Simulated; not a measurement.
Data:

```xyz
2
Lattice="0.0000 3.0879 3.0879 3.0879 0.0000 3.0879 3.0879 3.0879 0.0000" Properties=species:S:1:pos:R:3 pbc="T T T"
Hg     0.0000     0.0000     0.0000
Te     1.5440     1.5440     1.5440
```

Level of theory: PBEsol, rigid bands (plane waves, PAW, scalar-relativistic). Condition of this run: hydrostatic pressure 10 GPa (the target of the relaxation). Geometry: cell and atoms relaxed with PBEsol, then loaded as said. The zincblende structure is kept under load; real HgTe leaves it for denser phases well below this pressure, so the cell is hypothetical.

Question: Is this a good metal at this level?

Answer: No. No gap is resolved, and few carriers conduct, as in a semimetal or a zero-gap semiconductor. N(E_F) = 0.0045 states/eV a cell at 300 K and the Drude plasma energy along the best axis is 0.184 eV, against 9 to 13 eV for Cu, Ag and Al at such levels.

Spin-orbit coupling is left out; it can open or close a small gap.
